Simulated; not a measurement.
A stack in vacuum: Mg-slab (1×1) on MoS2 (1×1), started at antiparallel, shifted by (1/3,2/3) (MoS2 trigonal-prismatic (1H); facing atoms over hollows or bridges; layers strained to one cell); the local minimum reached from a spacing of 2.9 Å, and another start can end elsewhere.

Methods: PBE+D3(BJ) (plane waves to 420 eV, PAW); PBE (plane waves to 420 eV, PAW); r2SCAN (plane waves to 500 eV, PAW). Geometries and values that name no level are of the first. Scalar-relativistic, without spin–orbit coupling; the runs are not spin-polarised. Its k-point mesh 15×15×1, Fermi–Dirac width 0.05 eV. A dipole correction is on.

Predict its spacing, binding and band alignment.


```
Quantity                                                                                                                                                                                   Value
--------------------------------------------------------------------------------------------------  --------------------------------------------------------------------------------------------
gap between facing atomic planes                                                                                                                                                          2.15 Å
step of the vacuum level across the stack (top less bottom)                                                                                                                             -1.04 eV
in-plane strain of Mg-slab against the same thin slab relaxed alone                                                                                                                       +2.1 %
interaction energy of the frozen layers                                                                                                                                             -54.4 meV/Å²
interaction energy without the D3 term at this geometry                                                                                                                              -8.6 meV/Å²
interaction energy at r2SCAN, without a dispersion term, at this geometry                                                                                                           -14.2 meV/Å²
spacing and interaction energy when relaxed at plain PBE (a flat surface, so the spacing is loose)                                                                         2.9 Å and -7.6 meV/Å²
work functions of the lower and upper faces                                                                                                                                     4.67 and 3.64 eV
estimate of the barrier from a rigid shift of the sheet's edges                                     withheld, since binding this strong or this close can mix the sheet's bands with the metal's
work function of the free Mg-slab face                                                                                                                                                   3.79 eV
electron barrier by the Schottky–Mott rule, from the layers frozen as in the stack                                                                                                      -0.30 eV
```
